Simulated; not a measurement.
Unnamed-code run on a (001) slab of HfBrN (cut from a parent of space group no. 59; 6 atoms in the cell): self-consistent single point.

Level of theory: PBEsol, default PAW files made with PBE (plane waves; the unnamed code).

```yaml
crystal:
  lattice:
    - [3.57603, 0.00000, 0.00000]
    - [0.00000, 4.12455, 0.00000]
    - [0.00000, 0.00000, 19.88690]
  atoms:
    - { symbol: Hf, position: [0.50000, 0.00000, 0.54324] }
    - { symbol: Hf, position: [0.00000, 0.50000, 0.45676] }
    - { symbol: Br, position: [0.50000, 0.50000, 0.35199] }
    - { symbol: Br, position: [0.00000, 0.00000, 0.64801] }
    - { symbol: N, position: [0.50000, 0.50000, 0.51533] }
    - { symbol: N, position: [0.00000, 0.00000, 0.48468] }
```

Reference input (self-consistent single point, DFT, PBEsol, plane waves, default PAW files made with PBE): basis.ecutwfc = 420 eV; kpoints.mp_grid.grid = 6 6 1; hamiltonian.xc = pbesol; hamiltonian.pseudopotentials = {kind: paw} (the program's default PAW files); scf.occupations.method = fermi_dirac; scf.occupations.width = 0.01 eV. This run's input differs from it in these lines:

Unnamed-code input:
```diff
@@ -16,3 +16,3 @@
   mp_grid:
-    grid: [6, 6, 1]
+    grid: [4, 4, 1]
 hamiltonian:
```

Output, abridged:

```
SCF iter   1: F=—  HF=-37436.205498 eV  |F-HF|=—  |Δ(HF+E_count)|=         —  Δρ=5.61e-3  dr2=1.05e-1  ethr=1.77e-3  ⟨swp⟩=9.3  Hψ=1905  notcnv=0
all-band conjugate gradients solve this SCF's bands
preconditioner: auto → Resta (q_TF=auto, 2.178 Å⁻¹)
SCF iter   2: F=—  HF=-37436.188148 eV  |F-HF|=—  |Δ(HF+E_count)|=   1.73e-2  Δρ=2.18e-3  dr2=1.53e-2  ethr=1.39e-4  ⟨swp⟩=3.0  Hψ=825  notcnv=0  defer=22
   [... lines left out ...]
SCF iter   5: F=—  HF=-37436.186060 eV  |F-HF|=—  |Δ(HF+E_count)|=   7.90e-5  Δρ=6.39e-5  dr2=1.62e-5  ethr=2.00e-7  ⟨swp⟩=2.1  Hψ=717  notcnv=0  defer=22
SCF iter   6: F=—  HF=-37436.186206 eV  |F-HF|=—  |Δ(HF+E_count)|=   1.45e-4  Δρ=2.60e-5  dr2=1.94e-6  ethr=2.13e-8  ⟨swp⟩=2.9  Hψ=868  notcnv=0  defer=22
SCF iter   7: F=—  HF=-37436.186208 eV  |F-HF|=—  |Δ(HF+E_count)|=   2.56e-6  Δρ=1.03e-5  dr2=3.20e-7  ethr=2.55e-9  ⟨swp⟩=2.0  Hψ=710  notcnv=0  defer=22
SCF iter   8: F=-37436.186208 eV  HF=-37436.186208 eV  |F-HF|=5.17e-10  |Δ(HF+E_count)|=   2.61e-9  Δρ=1.58e-6  dr2=7.45e-9  ethr=1.32e-10  ⟨swp⟩=13.6  Hψ=2027  notcnv=0
SCF 1 converged in 8 iterations: F = -37436.186208 eV  dr2 = 7.45e-9
Free energy (F): -37436.186208 eV
Internal energy: -37436.186208 eV  (E = F + TS)
E sigma→0 (E₀):  -37436.186208 eV
Fermi energy:    1.178720 eV
--- Forces (eV/Å), atoms counted from 1 ---
  atom   1  Hf     0.00000000     0.00000000    -0.15441899
  atom   2  Hf     0.00000000     0.00000000     0.15441899
  atom   3  Br     0.00000000     0.00000000     0.22264428
  atom   4  Br     0.00000000     0.00000000    -0.22264428
  atom   5  N      0.00000000     0.00000000    -0.04376044
  atom   6  N      0.00000000     0.00000000     0.04376044
--- Stress (GPa, compression-positive) ---
       -1.139756       0.000000       0.000000
        0.000000      -0.891560       0.000000
        0.000000       0.000000      -0.875867
  P = ⅓ Tr σ = -0.9691 GPa (-9.691 kbar)
  The stress holds the Pulay correction. Without it, at fixed plane waves, as pw.x and ABINIT print it: P = -1.0558 GPa
```

The run converged in 8 iterations. Against the reference run the free energy goes up by 5.6 meV/atom, the largest force, on Br, moves little (0.224 to 0.223 eV/Å) and the gap on the mesh moves little (2.020 to 2.011 eV). The other forces move more: on N from 0.075 to 0.044 eV/Å, on Hf from 0.135 to 0.154 eV/Å.

The starting cell comes from a database of computed structures (which also holds hypothetical and non-ambient phases and stackings), without a prior relaxation at this level. The slab is cut from that crystal, and its faces are unrelaxed. Its lattice was rescaled by up to half a per cent. Spin-orbit coupling is off. Spin polarisation is off. The slab is a single layer with Br on both faces, cut between the layers of the crystal, so that no strong bonds are broken.
